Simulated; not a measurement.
Consider SrZrO3 (space group P4mm, No. 99; a = 4.111 Å, c = 4.192 Å; a cell from a computed database, its experimental status unchecked). Axes: x, y, z lie along a, b, c of the conventional cell.

Modification: biaxial strain +0.44 %, plane normal [001], relaxed out of plane (Cartesian); in-plane vectors clamped, the third vector and the atoms free.

Levels (PAW): PBEsol (420 eV, spin-orbit coupling left out); PBEsol+SOC (420 eV, noncollinear with spin-orbit coupling).

The geometry is relaxed with PBEsol.

| Property | Result |
|---|---|
| PBEsol lowest conduction level above the VBM at special points | Γ 3.31 eV; Z 3.69 eV; X 4.13 eV; M 5.76 eV |
| PBEsol gap character | indirect, R → Γ |
| PBEsol pressure | -0.84 GPa |
| PBEsol smallest direct gap | 3.59 eV |

Q: Predict the lowest conduction level above the VBM at special points, gap character, pressure and smallest direct gap from PBEsol+SOC.

A: The lowest conduction level above the VBM at special points goes from Γ 3.31 eV; Z 3.69 eV; X 4.13 eV; M 5.76 eV to Γ 3.30 eV; Z 3.68 eV; X 4.12 eV; M 5.73 eV; the gap character goes from indirect, R → Γ to indirect, A → Γ; the pressure is still -0.84 GPa; the smallest direct gap decreases by 0.01 eV to 3.58 eV.

Single points use the geometry relaxed with PBEsol. Differences between runs with and without spin-orbit coupling are approximate. No phonon test of stability was made.
